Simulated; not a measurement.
Starting structure for a constructed model of the (111) surface of fcc Rh, a layer of Mn in place of the third plane (bottom of the slab: a bare face, its two planes held).

```xyz
6
Lattice="2.7082 0.0000 0.0000 -1.3541 2.3454 0.0000 0.0000 0.0000 27.5000" Properties=species:S:1:pos:R:3 pbc="T T T"
Rh     0.0000     1.5636     8.2399
Rh     1.3541     0.7818    10.4511
Rh     0.0000     0.0000    12.6624
Mn     0.0000     1.5636    14.8556
Rh     1.3541     0.7818    17.0489
Rh     0.0000     0.0000    19.2601
```

Computed with PBE (plane waves to 420 eV, PAW).

Set-up: 6 atoms, 11.0 Å thick at the start with caps and adatoms (thin: gaps and levels are the slab's own); mesh 16x16x1; 0.1 eV smearing; dipole correction on; 2 atoms held, the rest relaxed; held to the start's symmetry, so lower structures may exist; spin-polarised, with all Mn moments in the layer parallel (2.3 μB each at the end), as the 1x1 cell forces, so antiferromagnetic order within the layer wasn't tried; no spin-orbit, no U. Held atoms (counted from 1): 1, 2.

Question: Which atoms move most when this structure relaxes, how far, and what energy is gained?

Answer: the energy falls by 0.089 eV. In PBE it lies 0.28 eV a 1x1 cell over the lowest computed structure of the same composition (a layer of Mn in place of the second plane). Moves over a fifth of the largest (Å, atoms counted from 1):

| atom | Δx | Δy | Δz |
|---|---|---|---|
| Rh5 | 0.00 | 0.00 | -0.23 |
| Rh6 | 0.00 | 0.00 | -0.21 |
| Mn4 | 0.00 | 0.00 | -0.08 |

Path of the relaxation:

```csv
step,E − E_final (eV),largest force component (eV/Å)
1,0.089,0.621
2,0.004,0.229
3,0.001,0.080
4,0.000,0.016
5,0.000,0.016
```
